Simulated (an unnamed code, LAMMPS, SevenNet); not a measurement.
## Lattice constant a of cubic perovskite BaZrO3: levels of theory against measurement

Reference value: 4.191 Å (measured, temperature not stated, not corrected to a static lattice; as tabulated in Evaestov et al. (2010), arXiv:1010.1170).

```tsv
level (code)	value (Å)	difference (%)
ionic model pedone2006 (rigid ions, LAMMPS)	4.196	+0.12
SevenNet-l3i5	4.255	+1.53
LDA (unnamed code)	4.147	-1.05
PBE (unnamed code)	4.227	+0.86
PBEsol (unnamed code)	4.181	-0.24
PBEsol-D3(BJ) (unnamed code)	4.156	-0.84
r²SCAN+rVV10 (unnamed code)	4.193	+0.05
HSE06 (unnamed code)	4.192	+0.02
Hartree–Fock (unnamed code)	4.230	+0.93
```

The reference's temperature isn't stated, so close values are not ranked against it. Off by more than 1.25 %, or 1.75 % on the side where a correction would as a rule narrow the miss (bounds picked here): SevenNet-l3i5 (+1.53 %).

The reference isn't brought to a static lattice, while the calculations are for one, so the differences are not the levels' errors alone. A static lattice is as a rule a little smaller than the measured one.  Cutoffs and k meshes differ between the levels. The unnamed code's density-functional and Hartree–Fock values are scalar-relativistic unless marked +SOC, with PAW data made under PBE.

Empirical potentials (ionic model pedone2006) are fitted to chosen data: where that held the value shown, agreement is built in, and what lay outside the fit can be far off. Machine-learned potentials (SevenNet-l3i5) are trained on DFT data: a solid inside that data is no test of them.

Differences are worked out from the printed values.

The unnamed code is a quantum-chemistry and plane-wave program.
